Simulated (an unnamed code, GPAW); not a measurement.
A GPAW input for a self-consistent single point of Ge (Fd-3m, 2 atoms in the cell) (DFT PBE, plane waves, GPAW PAW datasets PBE (gpaw-data 1.0.1)):

```python
from ase import Atoms
from ase.units import GPa
from gpaw import GPAW

atoms = Atoms(['Ge', 'Ge'],
              cell=[[0.000000, 2.797361, 2.797361],
                    [2.797361, 0.000000, 2.797361],
                    [2.797361, 2.797361, 0.000000]],
              positions=[[2.797361, 2.797361, 2.797361],
                         [4.196041, 4.196041, 4.196041]],
              pbc=True)

calc = GPAW(mode={'name': 'pw', 'ecut': 550},
            xc='PBE',
            kpts=(13, 13, 13),
            occupations={'name': 'fermi-dirac', 'width': 0.05},
            nbands=-8,
            symmetry={'symmorphic': False, 'tolerance': 0.0005},
            maxiter=150)

atoms.calc = calc

energy = atoms.get_potential_energy()
print('Energy (eV):', round(energy, 6))
forces = atoms.get_forces()
print('Forces (eV/Ang):')
print(forces.round(5))
stress = atoms.get_stress()
print('Stress (GPa, Voigt):', (stress / GPa).round(4))
```

Task: Translate this input to the unnamed code.

Result: This is the input that was run; spellings and numerical settings could be chosen otherwise.

Unnamed-code input:
```yaml
# Ge
crystal:
  lattice:
    - [0.000000, 2.797361, 2.797361]
    - [2.797361, 0.000000, 2.797361]
    - [2.797361, 2.797361, 0.000000]
  atoms:
    - { symbol: Ge, position_ang: [2.797361, 2.797361, 2.797361] }
    - { symbol: Ge, position_ang: [4.196041, 4.196041, 4.196041] }
basis:
  ecutwfc: 420.0
kpoints:
  mp_grid:
    grid: [13, 13, 13]
hamiltonian:
  xc: pbe
  pseudopotentials:
    paw: { folder: ./paw }
    kind: paw
scf:
  occupations:
    method: fermi_dirac
    width: 0.05
output:
  forces: true
  eigenvalues: true
  stress: true
```

Basis settings and potentials, where a program has them, do not carry over. This input uses DFT, PBE, plane waves, PAW files. Both were run: pressure 6.79 GPa in GPAW and 6.39 in the unnamed code. The unnamed code's pressure is the one without its finite-basis correction.

On GPAW: the starting cell comes from a database of computed structures (which also holds hypothetical and non-ambient phases and stackings), without a prior relaxation at this level. Its lattice was rescaled by a random factor within 2.5 % of one. For this run, on top of that: lattice scaled by 0.98. With a pressure of about 7 GPa the cell is away from its equilibrium volume at this level.

On the unnamed code: the starting cell comes from a database of computed structures (which also holds hypothetical and non-ambient phases and stackings), without a prior relaxation at this level. Its lattice was rescaled by a random factor within 2.5 % of one. For this run, on top of that: lattice scaled by 0.98. With a pressure of about 6 GPa the cell is away from its equilibrium volume at this level.
